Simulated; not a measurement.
System: In vacancy in chalcopyrite CuInS2 (charge state -3). The step: a nearby In atom hops onto the vacant site; the atom moves 3.58 Å along (0.00, -0.45, -0.23) of the unit cell; the moving atom starts with neighbours S at 2.41, 3 S at 2.57 Å and ends with S at 2.41, 2 S at 2.57, S at 2.59 Å. A PBE band (plane-wave PAW, one k-point at (0.250, 0.250, 0.250), 64 host sites, 66 SCF runs with any check of the saddle's order, static, no finite-size correction) gives a forward barrier of 0.67 eV. The check of the saddle point's order was inconclusive. The charge state is imposed; whether it is stable for some Fermi level was not computed. Forms of the defect that were not tried may lie lower.

Single points at the band's start and saddle point can refine it. Rough cost of one point, in units of the band's mean SCF on the same machine:

```csv
Level,Cost of one point
"PBE, a 2×2×2 k-point mesh shifted by half a step",about 4
"r2SCAN at 500 eV, one k-point at (0.250, 0.250, 0.250)",about 3
```

Which of these move the barrier by more than 0.1 eV, and how far does each move it?

Not one does. PBE, a 2×2×2 k-point mesh shifted by half a step: -0.03 eV; r2SCAN at 500 eV, one k-point at (0.250, 0.250, 0.250): +0.02 eV. Each functional is compared with PBE at the same k-points.

The program is a code for electronic structure.
